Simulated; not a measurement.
Start from BN in the wurtzite structure (space group P6_3mc, No. 186; a = 2.555 Å, c = 4.225 Å). Axes: x lies along a and z along c of the hexagonal cell.

Calculations: plane-wave PAW DFT at the PBE level (unnamed code 420 eV), no spin-orbit coupling.

Base values:

- Band gap = 5.23 eV
- Smallest direct gap = 8.23 eV

Modification: the cell is stretched by 2.40 % along x with no lateral relaxation, atoms relaxed at fixed cell.

**Question.** What happens to the band gap?

**Answer.** The band gap is still 5.23 eV.

**Question.** Predict the new smallest direct gap.

**Answer.** The smallest direct gap shrinks by 0.335 eV, from 8.23 eV to 7.90 eV.

The cells carry an imposed strain or load. No phonon test of stability was made.
